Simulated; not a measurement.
Start of a relaxation of hcp Hf (0 0 1) on wurtzite ZnO (0 0 1) (film strained to the substrate, started from cuts of the bulks and a machine-learned relaxation; slabs Zn6O6 and Hf4, which can lie off the formulas), prepared with a machine-learned potential:

```yaml
crystal:
  lattice:
    - [3.27949, 0.00000, 0.06934]
    - [1.63974, 2.84012, 0.03524]
    - [2.05078, 0.24091, 25.80830]
  atoms:
    - { symbol: Zn, position: [0.35901, 0.37586, 0.06194] }
    - { symbol: Zn, position: [0.62170, 0.67966, 0.16505] }
    - { symbol: O, position: [0.30779, 0.34908, 0.13905] }
    - { symbol: O, position: [0.71272, 0.71241, 0.03566] }
    - { symbol: Zn, position: [0.22541, 0.32290, 0.26844] }
    - { symbol: Zn, position: [0.49486, 0.64392, 0.37143] }
    - { symbol: O, position: [0.18023, 0.31289, 0.34586] }
    - { symbol: O, position: [0.57751, 0.65873, 0.24253] }
    - { symbol: Zn, position: [0.08370, 0.31421, 0.47424] }
    - { symbol: Zn, position: [0.30198, 0.68693, 0.58202] }
    - { symbol: O, position: [0.99713, 0.34810, 0.55202] }
    - { symbol: O, position: [0.43575, 0.64946, 0.44920] }
    - { symbol: Hf, position: [0.87272, 0.38163, 0.66640] }
    - { symbol: Hf, position: [0.97151, 0.79493, 0.76083] }
    - { symbol: Hf, position: [0.52438, 0.45242, 0.85910] }
    - { symbol: Hf, position: [0.78138, 0.73977, 0.95156] }
```

These are PBE (plane waves to 420 eV, PAW) values and carry that method's errors. Scalar-relativistic, without spin–orbit coupling; the runs are not spin-polarised. Its k-point mesh 11×11×1, Fermi–Dirac width 0.05 eV.

Held fixed: cell quantities a, b, gamma; free forces relaxed under 0.04 eV/Å.

Q: What does it relax into, and how much energy is released?

A: The energy falls by 0.288 eV, and the end has space group P1.

```yaml
crystal:
  lattice:
    - [3.27836, 0.00009, 0.11063]
    - [1.63953, 2.84014, 0.04304]
    - [2.37054, 0.12436, 26.02025]
  atoms:
    - { symbol: Zn, position: [0.41777, 0.35997, 0.06324] }
    - { symbol: Zn, position: [0.64826, 0.69278, 0.16614] }
    - { symbol: O, position: [0.34235, 0.35973, 0.13825] }
    - { symbol: O, position: [0.77825, 0.69338, 0.03579] }
    - { symbol: Zn, position: [0.21320, 0.35870, 0.26876] }
    - { symbol: Zn, position: [0.44466, 0.69199, 0.37134] }
    - { symbol: O, position: [0.13747, 0.35879, 0.34486] }
    - { symbol: O, position: [0.57309, 0.69210, 0.24187] }
    - { symbol: Zn, position: [0.00875, 0.35955, 0.47379] }
    - { symbol: Zn, position: [0.23517, 0.69381, 0.57971] }
    - { symbol: O, position: [0.93105, 0.36059, 0.55023] }
    - { symbol: O, position: [0.36794, 0.69286, 0.44770] }
    - { symbol: Hf, position: [0.81432, 0.36058, 0.66730] }
    - { symbol: Hf, position: [0.05386, 0.69378, 0.76141] }
    - { symbol: Hf, position: [0.62297, 0.36069, 0.85876] }
    - { symbol: Hf, position: [0.85868, 0.69359, 0.95619] }
```
